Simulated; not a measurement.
Density of states of a (001) slab of SrBr3 (cut from a parent of space group no. 194; 8 atoms in the cell).

```
CELL_PARAMETERS angstrom
      6.75188     0.00000     0.00000
     -3.37594     5.84730     0.00000
      0.00000     0.00000    15.01210
ATOMIC_POSITIONS crystal
  Sr 0.66667 0.33333 0.39968
  Sr 0.33333 0.66667 0.60032
  Br 0.34540 0.17270 0.60032
  Br 0.65460 0.82730 0.39968
  Br 0.17270 0.34540 0.39968
  Br 0.82730 0.65460 0.60032
  Br 0.82730 0.17270 0.60032
  Br 0.17270 0.82730 0.39968
```

Computed with PBE (plane waves, PAW).

SCF settings: basis.ecutwfc = 420 eV; kpoints.mp_grid.grid = 4 4 1; hamiltonian.xc = pbe; hamiltonian.pseudopotentials = {kind: paw} (the program's default PAW files); scf.occupations.method = fermi_dirac; scf.occupations.width = 0.1 eV; efield.axis = 3; efield.dipole_correction = true. Keys of the DOS step: output.dos.nscf_kmesh.grid = 8 8 1.

The starting cell comes from a database of computed structures (which also holds hypothetical and non-ambient phases and stackings), without a prior relaxation at this level. The slab is cut from that crystal, and its faces are unrelaxed. Its lattice was rescaled in the plane by a random factor within 2.5 % of one. Spin polarisation is off, though cut faces can carry moments; the slab shows no gap.

Total DOS (both spins), as means of the tabulated values in each energy bin; the zero is the program's Fermi level or highest filled level, and the curve is cut to this window:

```
E (eV) | states/eV/cell
    -7.75 |  0.00
    -7.25 |  0.00
    -6.75 |  0.00
    -6.25 |  0.00
    -5.75 |  0.00
    -5.25 |  0.00
    -4.75 |  0.00
    -4.25 |  0.00
    -3.75 | ####### 2.95
    -3.25 | ###################### 9.53
    -2.75 | ############################## 12.8
    -2.25 | ############### 6.26
    -1.75 | ########################## 11.1
    -1.25 | ####################### 10.00
    -0.75 | ###################### 9.34
    -0.25 | ############## 6.04
     0.25 | ######### 3.92
     0.75 |  0.00
```

The bins just below and just above zero average 6.04 and 3.92 states/eV/cell.

Keys are those of the program.
